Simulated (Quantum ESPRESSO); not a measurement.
Checking a run of Quantum ESPRESSO on BaHfF6 (P1, 16 atoms in the cell). The aim is a self-consistent single point with DFT, PBEsol, plane waves, GBRV 1.5 ultrasoft (PBESOL) pseudopotentials.

Cell that was meant: a = 6.8646 Å, b = 6.8646 Å, c = 5.4634 Å, α = 90.00°, β = 90.00°, γ = 113.33°.

Part of the input:

```fortran
/
&system
   ibrav = 0
   nat = 15
   ntyp = 3
   ecutwfc = 40
   ecutrho = 320
```

The program printed (abridged):

```
     G-vector sticks info
     --------------------
     sticks:   dense  smooth     PW     G-vecs:    dense   smooth      PW
   [... lines left out ...]
        k(   12) = (   0.3032834  -0.1994893  -0.4188219), wk =   0.1481481
        k(   13) = (  -0.6065667   0.0000000   0.4188219), wk =   0.1481481
        k(   14) = (   0.0000000   0.3989786   0.4188219), wk =   0.1481481

     Dense  grid:   154219 G-vectors     FFT dimensions: (  75,  75,  60)

     Smooth grid:    54503 G-vectors     FFT dimensions: (  54,  54,  45)

     Initial potential from superposition of free atoms

     starting charge     116.9724, renormalised to     121.0000

     negative rho (up, down):  4.240E-01 0.000E+00
     Self-consistent Calculation

     iteration #  1     ecut=    40.00 Ry     beta= 0.70

     Threshold (ethr) on eigenvalues was too large:
     Diagonalizing with lowered threshold

     negative rho (up, down):  4.060E-01 0.000E+00

     total energy              =    -993.18241444 Ry
     estimated scf accuracy    <       0.85746709 Ry

     iteration #  2     ecut=    40.00 Ry     beta= 0.70

     negative rho (up, down):  4.095E-01 0.000E+00

     total energy              =    -993.30737895 Ry
     estimated scf accuracy    <       0.35681450 Ry

     iteration #  3     ecut=    40.00 Ry     beta= 0.70

     negative rho (up, down):  4.120E-01 0.000E+00

     total energy              =    -993.40720331 Ry
     estimated scf accuracy    <       0.04738906 Ry

   [... 8 blocks of this kind left out ...]

     iteration # 12     ecut=    40.00 Ry     beta= 0.70

     negative rho (up, down):  4.123E-01 0.000E+00

     total energy              =    -993.41565746 Ry
     estimated scf accuracy    <          9.4E-11 Ry

     iteration # 13     ecut=    40.00 Ry     beta= 0.70

     negative rho (up, down):  4.123E-01 0.000E+00
     End of self-consistent calculation

     the Fermi energy is     8.9357 ev

!    total energy              =    -993.41565746 Ry
     estimated scf accuracy    <          6.8E-12 Ry
     smearing contrib. (-TS)   =      -0.00146643 Ry
     internal energy E=F+TS    =    -993.41419102 Ry

     convergence has been achieved in  13 iterations

     negative rho (up, down):  4.123E-01 0.000E+00

     Forces acting on atoms (cartesian axes, Ry/au):

     atom    1 type  1   force =     0.00179804   -0.01063617   -0.00048613
     atom    2 type  1   force =    -0.00357265   -0.01372084   -0.00728918
     atom    3 type  2   force =    -0.02611529    0.03948149    0.03845639
     atom    4 type  2   force =     0.01878364    0.01422453    0.02009365
   [... lines left out ...]
     Total force =     0.101490     Total SCF correction =     0.000008
   [... lines left out ...]

     negative rho (up, down):  4.123E-01 0.000E+00
          total   stress  (Ry/bohr**3)                   (kbar)     P=       -6.85
  -0.00005537  -0.00001496  -0.00001100           -8.15       -2.20       -1.62
  -0.00001496  -0.00003873   0.00004522           -2.20       -5.70        6.65
  -0.00001100   0.00004522  -0.00004568           -1.62        6.65       -6.72

   JOB DONE.
```

**Question.** Can these results be used? Check the input.

**Answer.** The run is not sound. The fault is an atom count that does not match the list of atoms. The program trusts the stated count: too many runs off the end of the list, too few drops the atoms left over, here with only a warning that the last atom's line was ignored. To fix it, make the count match the list. The run converged in 13 iterations without an error; against the sound input the pressure goes from -0.33 to -0.69 GPa, the largest force goes from 1.492 to 1.568 eV/Å and no clean gap remains on the mesh (levels overlap or are partly filled), against 7.26 eV before. The full log also holds: “Warning: card F     0.9339550000    0.0603270000    0.8417770000 ignored”.

An input that runs soundly differs in these lines (not the only fix; some lines may just follow from the change or write a value another way):
```diff
-   nat = 15
+   nat = 16
```

With that input, the run converged in 13 iterations: free energy E − TS -14180.4891 eV; top of the valence band (on the code's own zero) 3.69 eV; gap on the k-point mesh 7.26 eV; pressure -0.33 GPa; largest force (vector length) 1.492 eV/Å (DFT, PBEsol, plane waves, GBRV 1.5 ultrasoft (PBESOL) pseudopotentials).

On the sound input: the starting cell comes from a database of computed structures (which also holds hypothetical and non-ambient phases and stackings), without a prior relaxation at this level. Its atoms were displaced at random from the sites of space group no. 67. Spin-orbit coupling is off. Forces in this geometry exceed 1 eV/Å.
